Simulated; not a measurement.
# Response to strain in Li2Se

The reference is Li2Se in the anti-fluorite structure (space group Fm-3m, No. 225; a = 6.006 Å). Axes: x, y, z lie along the cube axes.

Strains are applied to the cell and any free atomic positions relax; under biaxial strain the out-of-plane vector relaxes too.

The values are results of plane-wave PAW DFT at the PBE level (unnamed code 420 eV), scalar-relativistic without spin-orbit coupling, not measurements.

Candidates:
(a) biaxial strain +1.00 %, plane normal [001], relaxed out of plane
(b) biaxial strain +1.50 %, plane normal [001], relaxed out of plane
(c) biaxial strain −2.00 %, plane normal [001], relaxed out of plane
(d) biaxial strain −1.00 %, plane normal [001], relaxed out of plane

Before the change:

```
Item                  Result
-------------------  -------
Smallest direct gap  3.38 eV
```

Problem. Order them by smallest direct gap, highest first.

Solution. (c) biaxial strain −2.00 %, plane normal [001], relaxed out of plane (3.47 eV), (d) biaxial strain −1.00 %, plane normal [001], relaxed out of plane (3.42 eV), (a) biaxial strain +1.00 %, plane normal [001], relaxed out of plane (3.28 eV), (b) biaxial strain +1.50 %, plane normal [001], relaxed out of plane (3.24 eV)

Whether these cells are dynamically stable was not tested.
